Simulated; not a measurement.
Worked example: relaxation of cell and atoms of BaAl₂ (Fd-3m, 6 atoms in the cell).

Level of theory: PBEsol, default PAW files made with PBE (plane waves).

The change in words: atoms on their sites; basis.ecutwfc: 30.9 Ry → 61.7 Ry; relax: default → cell and atoms. Reference geometry:
```xyz
6
Lattice="0.0000 4.2437 4.2437 4.2437 0.0000 4.2437 4.2437 4.2437 0.0000" Properties=species:S:1:pos:R:3 pbc="T T T"
Ba     4.2726     4.2726     4.2726
Ba     6.3656     6.3656     6.3656
Al     1.0609     1.0609     1.0609
Al     1.0609     3.1828     3.1828
Al     3.1828     3.1828     1.0609
Al     3.1828     1.0609     3.1828
```

Reference input (self-consistent single point, DFT, PBEsol, plane waves, default PAW files made with PBE): basis.ecutwfc = 30.9 Ry; kpoints.mp_grid.grid = 6 6 6; hamiltonian.xc = pbesol; hamiltonian.pseudopotentials = {kind: paw} (the program's default PAW files); scf.occupations.method = gaussian; scf.occupations.width = 0.0073 Ry. This run's input differs from it in these lines:

Input:
```diff
@@ -7,3 +7,3 @@
   atoms:
-    - { symbol: Ba, position_ang: [4.27260089, 4.27260089, 4.27260089] }
+    - { symbol: Ba, position_ang: [4.24373500, 4.24373500, 4.24373500] }
     - { symbol: Ba, position_ang: [6.36560250, 6.36560250, 6.36560250] }
@@ -14,3 +14,3 @@
 basis:
-  ecutwfc: 30.9 Ry
+  ecutwfc: 61.7 Ry
 kpoints:
@@ -26,2 +26,4 @@
     width: 0.0073 Ry
+relax:
+  cell: {}
 output:
```

The program printed (abridged):

```
   [... SCF lines of the steps left out ...]
relax step   1: F+E_penalty+E_count = -13824.90293863 eV  Δ(F+E_penalty+E_count) = +0.000e0 eV  max|allowed force component| = 3.277e-18 eV/Å  Δτ_max = 0.0000 Å  P = -1.545 GPa  Ω = 152.853 Å³  (6 SCF iters, dr2 threshold 1.00e-7 eV, accepted)
relax step   2: F+E_penalty+E_count = -13824.92914391 eV  Δ(F+E_penalty+E_count) = -2.621e-2 eV  max|allowed force component| = 9.637e-18 eV/Å  Δτ_max = 0.0000 Å  P = +0.098 GPa  Ω = 147.255 Å³  energy of the carried Pulay correction = +1.481e-5 eV  [...]
relax step   3: F+E_penalty+E_count = -13824.92923661 eV  Δ(F+E_penalty+E_count) = -9.270e-5 eV  max|allowed force component| = 9.541e-18 eV/Å  Δτ_max = 0.0000 Å  P = -0.005 GPa  Ω = 147.578 Å³  energy of the carried Pulay correction = +1.394e-5 eV  [...]
relax step   4: F+E_penalty+E_count = -13824.92922416 eV  Δ(F+E_penalty+E_count) = +1.245e-5 eV  max|allowed force component| = 8.192e-18 eV/Å  Δτ_max = 0.0000 Å  P = -0.006 GPa  Ω = 147.578 Å³  stress off target by 5.58e-3 GPa  SCF on the basis [...]
basis re-selected at this cell: Δ(F+E_penalty+E_count) = +1.245e-5 eV, ΔP = -0.000 GPa vs the last step
the relaxation is at rest under the 48 symmetry operations that the run kept from its start: a minimum is not shown …
Stability not checked: this state was not tested for a lower state beside it, because too few of the mixer's solves of this state at the end of the SCF gave a …
Free energy (F): -13824.929224 eV
Internal energy: -13824.908867 eV  (E = F + TS)
   [... lines left out ...]
Fermi energy:    8.360594 eV
  cell:  # Å, volume = 147.5784 Å³
   [... lines left out ...]
    - { symbol: Ba, position: [0.7499999999999998, 0.7499999999999998, 0.7499999999999998] }
    - { symbol: Al, position: [0.12499999999999999, 0.12499999999999999, 0.12499999999999999] }
    - { symbol: Al, position: [0.6249999999999999, 0.125, 0.125] }
    - { symbol: Al, position: [0.12499999999999999, 0.12499999999999999, 0.6249999999999999] }
    - { symbol: Al, position: [0.125, 0.6249999999999999, 0.125] }
```

The run converged. 

Summary of the result:
Free energy E − TS (on the zero of these files): -13824.9292 eV
Fermi level (on the code's own zero): 8.36 eV
Pressure: -0.01 GPa
Final cell: a = b = c = 5.932 Å, α = β = γ = 60.00°
Final volume per atom: 24.60 Å³
Relaxation steps: 4

The starting cell comes from a database of computed structures (which also holds hypothetical and non-ambient phases and stackings), without a prior relaxation at this level. Its lattice was rescaled by up to half a per cent. The relaxation keeps the symmetry of its start, so its end need not be a minimum. The program's pressure includes its estimate of the finite-basis (Pulay) stress.

Cost on one core of a shared machine: roughly 40 s.
